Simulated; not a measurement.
# Antifluorite K2Te: cohesive energy by level of theory

No measured value is used here.

| level (code) | value (eV/atom) | cell (Å³/atom) |
|---|---|---|
| LDA | 2.81 | 41.49 |
| PBE | 2.42 | 46.49 |
| PBE-D3(BJ) | 2.63 | 43.97 |
| PBE-D4 | (withheld) | 45.09 |
| PBEsol-D3(BJ) | 2.81 | 41.40 |
| rVV10 | 2.63 | 44.92 |
| HSE06 | 2.44 | 45.84 |
| HSE06-D3(BJ) | 2.76 | 42.21 |
| LC-ωPBE | (withheld) | 45.19 |
| PBE0 | 2.44 | 45.81 |
| Hartree–Fock | (withheld) | 50.82 |

Q: Some entries are withheld; supply them.

A: 
- PBE-D4, value (eV/atom): 2.53
- LC-ωPBE, value (eV/atom): 2.49
- Hartree–Fock, value (eV/atom): 1.77

Free atoms are spin-polarised, in the lowest state found; at levels without +SOC their spin–orbit coupling is left out.  Density-functional levels without +SOC have no spin–orbit coupling, which shifts binding energies of heavy elements. LDA, PBE, PBE-D3(BJ), PBE-D4, PBEsol-D3(BJ), rVV10, HSE06, HSE06-D3(BJ), LC-ωPBE, PBE0, Hartree–Fock: the relaxation could not lower the start's symmetry, so the cell can be a saddle point above a distorted one. Hartree–Fock: the cell is over a tenth larger than the published one: the level's own overestimate first of all, though another phase or state, or a fault of the published cell, is possible. Each level is taken at its own relaxed cell. Cutoffs and k meshes differ between the levels. The program's density-functional and Hartree–Fock values are scalar-relativistic unless marked +SOC, with PAW data made under PBE.
